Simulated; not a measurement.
The reference is MgTe in the wurtzite structure (space group P6_3mc, No. 186).

```
CELL_PARAMETERS angstrom
      4.56094     0.00000     0.00000
     -2.28047     3.94989     0.00000
      0.00000     0.00000     7.41296
ATOMIC_POSITIONS crystal
  Mg 0.66667 0.33333 0.00098
  Mg 0.33333 0.66667 0.50098
  Te 0.66667 0.33333 0.62422
  Te 0.33333 0.66667 0.12422
```

Cartesian axes are those of the cell as printed.

Computed with PBEsol, spin-orbit coupling left out.

Before the change:

* **Band gap**: 2.39 eV

The change: a free-standing slab of 2 layers (8 atoms, 4 a layer; each layer holds two atomic planes, and d23 is the mean spacing between the second and third planes) is cut normal to the y axis, with 15 Å of vacuum and the in-plane cell held at bulk.

Q: What happens to the excess energy per area of both faces, gap character, band gap and change of the spacing d23 from its bulk value of 2.633 Å?

A: The excess energy per area of both faces (slab less bulk energy over the cell's area: twice a surface energy) comes out as 0.64 J/m²; the gap character comes out as direct at Γ; the band gap rises by 0.106 eV to 2.49 eV; the change of the spacing d23 from its bulk value of 2.633 Å comes out as +3.1 %.

The excess energy carries the mismatch between the slab's and the bulk's meshes. With Te present, leaving out spin-orbit coupling can change the band edges. Stability against distortions was not tested. k-point labels follow each cell's own Brillouin zone.
